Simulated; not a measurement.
```
CELL_PARAMETERS angstrom
      0.00000     3.22472     3.22472
      3.22472     0.00000     3.22472
      3.22472     3.22472     0.00000
ATOMIC_POSITIONS crystal
  Mg 0.75000 0.75000 0.75000
  Mg 0.25000 0.25000 0.25000
  Ge 0.00000 0.00000 0.00000
```

These are r2SCAN with spin-orbit coupling, rigid bands (plane waves, PAW) values and carry that method's errors. Condition of this run: hydrostatic pressure -2 GPa (the target of the relaxation). Geometry: cell and atoms relaxed with r2SCAN, then loaded as said.

**Question.** What conductivity effective mass do dilute electrons have at 300 K?

**Answer.** 0.28 mₑ.

**Question.** Predict the hole conductivity mass (n e² τ/σ) at 300 K, by direction if it differs.

**Answer.** 0.44 mₑ.

**Question.** And the band gap?

**Answer.** 0.41 eV at this level; semilocal functionals usually fall short of the measured gap.

Rigid bands, one relaxation time for all states, no polarons.
